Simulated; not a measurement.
Nb2O5: pressure series

Start from Nb2O5 (space group C2/c, No. 15; a = 12.7870 Å, b = 4.8865 Å, c = 5.5517 Å, α = 90.00°, β = 104.36°, γ = 90.00°).

Cell and atoms are relaxed at each pressure.

The values are results of PBEsol (PAW; 420 eV plane waves; scalar-relativistic without spin-orbit coupling), not measurements.

Notes on the quantities. band gap: an upper bound: an edge found on the path is not a true extremum; the base alone.

```tsv
variant	volume per atom	band gap
base	12.00 Å³	2.61 eV
pressure −2 GPa	12.24 Å³	2.55 eV
pressure 0.7 GPa	?	2.63 eV
pressure 1.5 GPa	11.83 Å³	2.65 eV
pressure 3 GPa	11.67 Å³	2.69 eV
pressure 7.5 GPa	11.23 Å³	2.78 eV
pressure 10 GPa	11.01 Å³	2.80 eV
```

Complete the table.


- pressure 0.7 GPa, volume per atom: 11.92 Å³

Load acts through the strain it causes; cell and atoms are relaxed under it. Stability against distortions was not tested. Competing high-pressure phases were not computed.
